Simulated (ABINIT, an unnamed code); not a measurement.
An unnamed-code input for a self-consistent single point of SrZnIn3 (I4mm, 5 atoms in the cell) (DFT, LDA (PW92), plane waves, PAW files made with PBE):

Unnamed-code input:
```yaml
# SrZnIn3
crystal:
  lattice:
    - [-2.337554, 2.337554, 6.121009]
    - [2.337554, -2.337554, 6.121009]
    - [2.337554, 2.337554, -6.121009]
  atoms:
    - { symbol: Sr, position: [0.004780, 0.004780, 0.000000] }
    - { symbol: Zn, position: [0.613970, 0.613970, 0.000000] }
    - { symbol: In, position: [0.741980, 0.241980, 0.500000] }
    - { symbol: In, position: [0.241980, 0.741980, 0.500000] }
    - { symbol: In, position: [0.397300, 0.397300, 0.000000] }
kpoints:
  mp_grid: { grid: [5, 5, 5] }
hamiltonian:
  xc: lda
  pseudopotentials: { paw: { folder: ./paw }, kind: paw }
scf:
  occupations: { method: fermi_dirac, width: 0.1 eV }
output:
  forces: true
  eigenvalues: true
  stress: true
```

Translate this input to ABINIT.

One input that does it (others would too):

```
# SrZnIn3, JTH v2.0 LDA PAW
pp_dirpath "./"
pseudos "Sr.LDA_PW-JTH.xml, Zn.LDA_PW-JTH.xml, In.LDA_PW-JTH.xml"
acell 3*1.0
rprim
        -4.4173368615    4.4173368615   11.5670306164
         4.4173368615   -4.4173368615   11.5670306164
         4.4173368615    4.4173368615  -11.5670306164
natom 5
ntypat 3
znucl 38 30 49
typat 1 2 3 3 3
xcart
         0.0000000000   -0.0000000000    0.0585168460
         0.0000000000   -0.0000000000    7.5162317915
        -0.0000000000    2.3375540000    2.9623235156
         2.3375540000   -0.0000000000    2.9623235156
         0.0000000000   -0.0000000000    4.8637537514
      Angstrom
ecut 816 eV
pawecutdg 1633 eV
occopt 3
tsmear 0.00367493
nband 40
kptopt 1
ngkpt 5 5 5
nshiftk 1
shiftk 0 0 0
nstep 100
tolvrs 1.0e-11
prtwf 0
prtden 0
prtvol 1
enunit 1
```

Basis settings and potentials, where a program has them, do not carry over. This input uses DFT, LDA (PW92), plane waves, PAW (JTH v2.0 LDA PAW). LDA parametrisations can differ slightly between programs.

The starting cell comes from a database of computed structures (which also holds hypothetical and non-ambient phases and stackings), without a prior relaxation at this level. Its lattice was rescaled by a random factor within 2.5 % of one.
